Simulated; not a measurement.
Consider Al₂O₃ in the corundum structure (space group R-3c, No. 167; a = 4.8080 Å, c = 13.1216 Å (hexagonal axes)).

(Cell as relaxed with PBE.)

Levels (PAW, earlier PAW set): PBE (420 eV, no spin-orbit coupling); r2SCAN (500 eV, no SOC).

Each level relaxes its own structure.

```
base                     PBE   r2SCAN
-------------------  -------  -------
volume per atom      8.76 Å³  8.49 Å³
lattice parameter a  4.808 Å  4.758 Å
band gap             5.86 eV  7.15 eV
```

Modification: V takes the place of Al on all its sites, then cell and atoms are relaxed.

```json
[
 {"quantity": "largest site moment", "PBE": "0.85 μB", "r2SCAN": "___"},
 {"quantity": "c/a ratio", "PBE": "2.949", "r2SCAN": "___"},
 {"quantity": "magnetic state", "PBE": "ferromagnetic", "r2SCAN": "___"},
 {"quantity": "volume per atom", "PBE": "9.73 Å³", "r2SCAN": "___"}
]
```

Question: Given the PBE results, estimate those of r2SCAN.

Answer: 
- largest site moment, r2SCAN: 1.54 μB
- c/a ratio, r2SCAN: 2.816
- magnetic state, r2SCAN: ferromagnetic
- volume per atom, r2SCAN: 10.01 Å³

PBE's largest site moment lies 0.69 μB below r2SCAN's; PBE's c/a ratio lies 0.133 above r2SCAN's; PBE's volume per atom lies 0.28 Å³ below r2SCAN's (2.8 %); the two agree on the magnetic state. Neither level is exact; r2SCAN is the comparison here, not a measurement.

Other magnetic orders, which the real material may have, were not ruled out. Stability against distortions was not tested. No Hubbard U is applied, and correlation can decide whether such a compound is a metal.
